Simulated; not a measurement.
Start of a relaxation of beta tin (0 0 1) on zinc-blende InP (0 0 1) (film strained to the substrate, started from cuts of the bulks and a machine-learned relaxation; slabs In10P12 and Sn12, which can lie off the formulas), prepared with a machine-learned potential:

```
CELL_PARAMETERS angstrom
      5.96000     0.00000     0.01527
      0.00000     5.96000    -0.03080
     -0.67174     0.59537    27.00118
ATOMIC_POSITIONS crystal
  In 0.03236 0.95986 0.19312
  In 0.53021 0.45956 0.19276
  In 0.53848 0.94889 0.08115
  In 0.01874 0.46711 0.08538
  In 0.05351 0.94683 0.41385
  In 0.55290 0.44644 0.41224
  In 0.54247 0.95455 0.30289
  In 0.04207 0.45483 0.30344
  In 0.56344 0.93581 0.52039
  In 0.06420 0.43695 0.52409
  P  0.77396 0.20849 0.13864
  P  0.27838 0.71602 0.13816
  P  0.27653 0.22800 0.03229
  P  0.76476 0.69569 0.02616
  P  0.79852 0.19876 0.35810
  P  0.29681 0.70284 0.35808
  P  0.28523 0.20818 0.24830
  P  0.78605 0.70605 0.24817
  P  0.83087 0.16358 0.57738
  P  0.31024 0.69811 0.57775
  P  0.30836 0.19653 0.46769
  P  0.81068 0.68684 0.46758
  Sn 0.58621 0.91737 0.65507
  Sn 0.08782 0.90990 0.71104
  Sn 0.08896 0.40978 0.71313
  Sn 0.57360 0.42468 0.62284
  Sn 0.59614 0.90415 0.77590
  Sn 0.10469 0.90134 0.84083
  Sn 0.09895 0.40033 0.83236
  Sn 0.59372 0.40530 0.76285
  Sn 0.59485 0.91045 0.89627
  Sn 0.01816 0.97130 0.98343
  Sn 0.11938 0.47956 0.94911
  Sn 0.61706 0.40757 0.89644
```

All values below come from PBE (plane waves to 420 eV, PAW). No spin–orbit coupling; the runs are not spin-polarised. Its k-point mesh 5×5×1, Fermi–Dirac width 0.05 eV.

Held fixed: cell quantities a, b, gamma; free forces relaxed under 0.04 eV/Å.

What does it relax into, and how much energy is released?

The energy falls by 3.461 eV, and the end has space group P1.

```
CELL_PARAMETERS angstrom
      5.95946     0.00131     0.08194
      0.00140     5.95664    -0.20248
     -0.36899    -0.18390    26.81046
ATOMIC_POSITIONS crystal
  In 0.94377 0.91465 0.19208
  In 0.43619 0.42405 0.19159
  In 0.44697 0.90838 0.08066
  In 0.93022 0.39152 0.08048
  In 0.93662 0.95506 0.41458
  In 0.44426 0.46455 0.41409
  In 0.44019 0.94176 0.30309
  In 0.94006 0.43735 0.30307
  In 0.43123 0.98788 0.52570
  In 0.94746 0.47134 0.52551
  P  0.69069 0.15884 0.13848
  P  0.18894 0.65924 0.13404
  P  0.19549 0.14584 0.02441
  P  0.68285 0.63448 0.02424
  P  0.69070 0.19928 0.35900
  P  0.18986 0.69984 0.35844
  P  0.19054 0.17976 0.24720
  P  0.68967 0.67912 0.24774
  P  0.69681 0.23331 0.58187
  P  0.18412 0.74453 0.58197
  P  0.19108 0.22034 0.46777
  P  0.68925 0.72013 0.47211
  Sn 0.89554 0.95532 0.64594
  Sn 0.33964 0.86766 0.74711
  Sn 0.28629 0.35064 0.71228
  Sn 0.52450 0.58121 0.63254
  Sn 0.83921 0.94886 0.78024
  Sn 0.29280 0.94199 0.86024
  Sn 0.34404 0.43471 0.82699
  Sn 0.80227 0.44103 0.74590
  Sn 0.77704 0.03202 0.89437
  Sn 0.02142 0.79947 0.97341
  Sn 0.39416 0.42341 0.96044
  Sn 0.84447 0.51408 0.85932
```
